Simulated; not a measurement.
Base system: VPbO3 (space group P4mm, No. 99; a = 3.7749 Å, c = 4.7506 Å; ferromagnetic).

The values are results of PBEsol+U (U_eff on d states: V 3.25 eV), spin-orbit coupling left out, not measurements.

Before the change:

| Quantity | Result |
|---|---|
| Band gap | 1.23 eV |
| Magnetic state | ferromagnetic |
| Space group | P4mm (No. 99) |

Now apply this change: the two V moments are set antiparallel in a 10-atom cell (cell doubled with q = (0, 1/2, 0) in the reciprocal basis of the base), and the cell is relaxed again.

Starting cell:

```
CELL_PARAMETERS angstrom
     -3.77490     0.00000     0.00000
      0.00000     0.00000    -4.75057
      0.00000    -7.54981     0.00000
ATOMIC_POSITIONS crystal
  V  0.00000 0.43379 0.00000
  V  0.00000 0.43379 0.50000
  Pb 0.50000 0.99803 0.75000
  Pb 0.50000 0.99803 0.25000
  O  0.00000 0.78203 0.00000
  O  0.00000 0.78203 0.50000
  O  0.00000 0.30728 0.75000
  O  0.00000 0.30728 0.25000
  O  0.50000 0.30728 0.00000
  O  0.50000 0.30728 0.50000
```

The run started spin-polarised and ended antiferromagnetic (moments cancel).

Q: Predict the new band gap.

A: The band gap goes up by 0.33 eV (1.23 eV → 1.56 eV).

Q: Predict the new gap character.

A: The gap character (in this cell's own zone, which can be folded) amounts to indirect, R = (1/2, 1/2, 1/2) → the mesh point k = (1/3, 0, 0) in the run's primitive reciprocal basis.

Q: How does this affect the space group?

A: The space group (of the atoms, moments ignored) stays P4mm (No. 99) within a tolerance of 0.01 Å. The stripe order makes the two in-plane axes very slightly unequal, so that strictly only Pmm2 (No. 25) is left.

Q: Predict the new energy relative to the base.

A: The energy decreases by 2 meV/atom.

Other magnetic orders, which the real material may have, were not ruled out. With Pb present, leaving out spin-orbit coupling can change the band edges. Whether these cells are dynamically stable was not tested. The U values are a database's picks, fitted on other projectors than the ortho-atomic ones used here. The label R is that of the doubled, orthorhombic cell's zone.
